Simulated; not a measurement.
```
WC
1.0
    2.92246     0.00000     0.00848
   -1.46123     2.53092    -0.00424
    0.00825     0.00000     2.84619
W C
1 1
Direct
  0.00000   0.00000   0.00000
  0.33333   0.66667   0.50000
```

No spin polarisation.

Level of theory: PBE, no spin-orbit coupling. Settings: 23×23×20 k-points, 0.1 eV Fermi–Dirac smearing.

### Question
Predict the band gap, stress and space group.

### Answer
- Band gap: zero
- Stress (xx, yy, zz, yz, xz, xy; compression positive): (0.0, 0.0, 0.0, 0.0, -1.7, 0.0) GPa
- Space group: C2 (No. 5)

The cells carry an imposed strain or load. Stability against distortions was not tested. All final runs are without spin polarisation. The cell was made from WC (space group P-6m2, No. 187) by this change: tensor shear ε_xz = +0.29 %.
